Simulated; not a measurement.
Structures of equal composition on the (111)A surface of zinc-blende GaSb (Ga plane on top): 2x2 In adatom at H3; 2x2 In adatom at T4. The slabs share one bottom face, and each structure is named by its start. These are constructed structures in small cells; real faces may alloy, dewet or reconstruct in larger ones, and not all known structures of the face are among them. Slabs of about 15 Å with all that they carry, Fermi-Dirac smearing of 0.025 eV. Bottom of the slabs: H caps. Relaxed from the named starts with such symmetry as they have, on meshes of like density; energies extrapolated to zero smearing; no spin-orbit coupling, no U. Spin-polarised runs, if any, are marked in brackets, and their order is one that fits the cell; the others ran without spin.

Host crystal: zinc-blende GaSb, a metal or without a clear band gap (PBE, scalar-relativistic without spin-orbit coupling).

The numbers are results of PBE (plane waves to 420 eV, PAW), not measurements.

Q: Rank these by energy per 1x1 cell (lowest first), as PBE gives it.

A: 2x2 In adatom at H3 (0.000 eV, no gap over 0.04 eV on the mesh), 2x2 In adatom at T4 (0.012 eV, no gap over 0.04 eV on the mesh)
